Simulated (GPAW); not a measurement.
GPAW run on Yb (Fm-3m, 1 atom in the cell): relaxation of cell and atoms.

Computed with PBE, GPAW PAW datasets PBE (gpaw-data 1.0.1) (plane waves; GPAW).

```
CELL_PARAMETERS angstrom
      0.00000     2.75187     2.75187
      2.75187     0.00000     2.75187
      2.75187     2.75187     0.00000
ATOMIC_POSITIONS crystal
  Yb 0.00000 0.00000 0.00000
```

Reference input (self-consistent single point, DFT PBE, plane waves, GPAW PAW datasets PBE (gpaw-data 1.0.1)): mode = pw; ecut = 850 eV; xc = PBE; kpts = 7 7 7; mesh shift (steps) = 0 0 0; occupations.name = fermi-dirac; occupations.width = 0.1 eV; nbands = -7; convergence.density = 1e-05 e/electron; symmetry.symmorphic = false; symmetry.tolerance = 0.0005; maxiter = 150. This run's input differs from it in these lines:

```diff
@@ -1,2 +1,4 @@
 from ase import Atoms
+from ase.filters import FrechetCellFilter
+from ase.optimize import LBFGS
 from ase.units import GPa
@@ -22,2 +24,10 @@
 
+target = FrechetCellFilter(atoms)
+
+opt = LBFGS(target, logfile='-')
+converged = opt.run(fmax=0.03, steps=40)
+print('Relaxation converged:', converged)
+print('Cell:', atoms.cell.cellpar().round(4))
+print(atoms.get_scaled_positions().round(5))
+
 energy = atoms.get_potential_energy()
```

The program printed (abridged):

```
     iter     time        total  log10-change:
                         energy   eigst   dens
iter:   1 --:--:--    -4.765033
iter:   2 --:--:--    -1.440774   -0.60  -0.92
iter:   3 --:--:--    -1.342548   -2.86  -1.77
iter:   4 --:--:--    -6.160071   -0.54  -1.80
iter:   5 --:--:--    -1.182200   -0.71  -0.86
iter:   6 --:--:--    -1.193694   -2.16  -2.41
iter:   7 --:--:--    -1.176344   -3.57  -2.35
iter:   8 --:--:--    -1.184763   -4.06  -2.65
iter:   9 --:--:--    -1.186402c  -4.84  -2.49
iter:  10 --:--:--    -1.171360   -3.45  -2.50
iter:  11 --:--:--    -1.173717   -5.65  -3.10
iter:  12 --:--:--    -1.173856c  -6.23  -3.32
iter:  13 --:--:--    -1.174310c  -5.86  -3.42
iter:  14 --:--:--    -1.174393c  -6.83  -4.56
iter:  15 --:--:--    -1.174392c  -7.94c -4.61
iter:  16 --:--:--    -1.174377c  -7.82c -4.62
iter:  17 --:--:--    -1.174391c  -8.74c -5.05c
Converged after 17 iterations.

Dipole moment: (-0.000000, 0.000000, -0.000000) |e|*Ang

Energy contributions relative to reference atoms: (reference = -382585.272641)

Kinetic:        -25.045747
Potential:      +23.587897
External:        +0.000000
XC:              +0.089970
Entropy (-ST):   -0.094558
Local:           +0.240768
SIC:             +0.000000
--------------------------
Free energy:     -1.221670
Extrapolated:    -1.174391

Showing only first 2 kpts
 Kpt  Band  Eigenvalues  Occupancy
  0    10      4.86127    1.97783
  0    11      4.86127    1.97783
  0    12      8.03497    0.00000
  0    13      8.03497    0.00000

  1    10      4.84570    1.98100
  1    11      4.84709    1.98074
  1    12      7.38876    0.00000
  1    13      8.31647    0.00000

Fermi level: 5.31039

No gap
   [... lines left out ...]
Occupation numbers: Fermi-Dirac:
Atomic positions and initial magnetic moments
Free energy:     -1.232424
Fermi level: 5.47383
No gap
Occupation numbers: Fermi-Dirac:
Atomic positions and initial magnetic moments
Free energy:     -1.258727
Fermi level: 6.47183
No gap
   [... lines left out ...]
Stress tensor:
     0.000069    -0.000000     0.000000
    -0.000000     0.000069     0.000000
     0.000000     0.000000     0.000069

Forces in eV/Ang:
  0 Yb    0.00000    0.00000   -0.00000

LBFGS:    3 --:--:--       -1.259044        0.002488
Relaxation converged: True
Cell: [ 3.7159  3.7159  3.7159 60.     60.     60.    ]
[[0. 0. 0.]]
Energy (eV): -1.215119
Stress (GPa, Voigt): [ 0.011  0.011  0.011  0.     0.    -0.   ]
```

The run converged. GPAW prints stress with tension positive. 

Summary of the result:
```
Quantity                                                                                   Result
-------------------------------------------------------  ----------------------------------------
Free energy E − TS (from the program's reference atoms)                                -1.2590 eV
Fermi level (on the code's own zero)                                                      6.37 eV
Pressure                                                                                -0.01 GPa
Final cell                                               a = b = c = 3.7159 Å, α = β = γ = 60.00°
Final volume per atom                                                                    36.28 Å³
Relaxation steps                                                                                3
```

The starting cell comes from a database of computed structures (which also holds hypothetical and non-ambient phases and stackings), without a prior relaxation at this level. Its lattice was rescaled by a random factor within 2.5 % of one. Spin polarisation is off. The relaxation keeps the symmetry of its start, so its end need not be a minimum.

Cost on one core of a shared machine: roughly 2 min.
